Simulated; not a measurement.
System: TiS₂ (P-3m1, No. 164, 3 atoms in the cell; start mp-1062030). Method: r²SCAN+rVV10 (PAW).

Settings: plane-wave cutoff 560 eV, 12×12×4 k mesh (along the axes of the cell as run), Fermi–Dirac smearing 0.01 eV, no spin polarisation, scalar-relativistic PAW data made under PBE.

Cell (relaxed at this level):

```cif
data_S2Ti
_chemical_formula_sum 'Ti1 S2'
_space_group_name_H-M_alt 'P 1'
_space_group_IT_number 1
_cell_length_a 3.41135
_cell_length_b 3.41135
_cell_length_c 5.74324
_cell_angle_alpha 90.003
_cell_angle_beta 90.003
_cell_angle_gamma 60.000
loop_
_space_group_symop_operation_xyz
  'x, y, z'
loop_
_atom_site_label
_atom_site_type_symbol
_atom_site_fract_x
_atom_site_fract_y
_atom_site_fract_z
_atom_site_occupancy
Ti1 Ti 0.00000 0.00000 0.00000 1
S1 S 0.33332 0.33332 0.75523 1
S2 S 0.66668 0.66668 0.24477 1
```

**Question.** Predict the band gap.

**Answer.** 
band gap: 0.13 eV (on the SCF k mesh)

Note: the relaxation could not lower the start's symmetry, so the cell can be a saddle point above a distorted one.

A start named mp-… is a Materials Project structure, which need not be a measured phase.

The program is an electronic-structure code.
